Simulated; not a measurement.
Start from TiAl (space group P4/mmm, No. 123; a = 2.824 Å, c = 4.075 Å; relaxed with 0.1 eV smearing). Axes: x, y, z lie along a, b, c of the conventional cell.

Level of theory: PBE (PAW, spin-orbit coupling left out).

Before the change:

Shortest interatomic distance: 2.824 Å

Now apply this change: tensor shear ε_xz = +0.86 % (engineering shear γ = 0.0172); the atoms relax in the strained cell.

Task: What does the calculation give for the stress, energy relative to the base and shortest interatomic distance after the change?

Result: The stress (xx, yy, zz, yz, xz, xy; compression positive) is (0.0, 0.0, 0.1, 0.0, -1.9, 0.0) GPa; the energy rises by 1.7 meV/atom; the shortest interatomic distance remains 2.824 Å.

Stability against distortions was not tested. The final runs are not spin-polarised.
